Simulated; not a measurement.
**(GaAs)3/(AlAs)3 wurtzite (0001) superlattice on GaAs (GaAs and AlAs held in this type, which need not be the stable form)**

A (0001) superlattice of 3 layers of GaAs and 3 of AlAs (both in the wurtzite type), in-plane lattice that of GaAs; the cell holds Ga3As6Al3 (GaAs and AlAs held in this type, which need not be the stable form).

The numbers are results of PBE (plane waves to 420 eV, PAW), not measurements. Scalar-relativistic, without spin–orbit coupling; PBE gaps are too small against experiment. Its k-point mesh 9×9×2, Fermi–Dirac width 0.01 eV.

* **period**: 19.97 Å
* **in-plane lattice vector**: 4.050 Å
* **PBE gap of the superlattice over the mesh and listed points off it**: 0.70 eV

```
CELL_PARAMETERS angstrom
      4.04958     0.00000     0.00000
     -2.02479     3.50704     0.00000
      0.00000     0.00000    19.96724
ATOMIC_POSITIONS crystal
  Ga 0.33333 0.66667 0.00070
  As 0.33333 0.66667 0.12565
  Ga 0.66667 0.33333 0.16763
  As 0.66667 0.33333 0.29269
  Ga 0.33333 0.66667 0.33483
  As 0.33333 0.66667 0.45988
  Al 0.66667 0.33333 0.50112
  As 0.66667 0.33333 0.62586
  Al 0.33333 0.66667 0.66746
  As 0.33333 0.66667 0.79212
  Al 0.66667 0.33333 0.83356
  As 0.66667 0.33333 0.95832
```
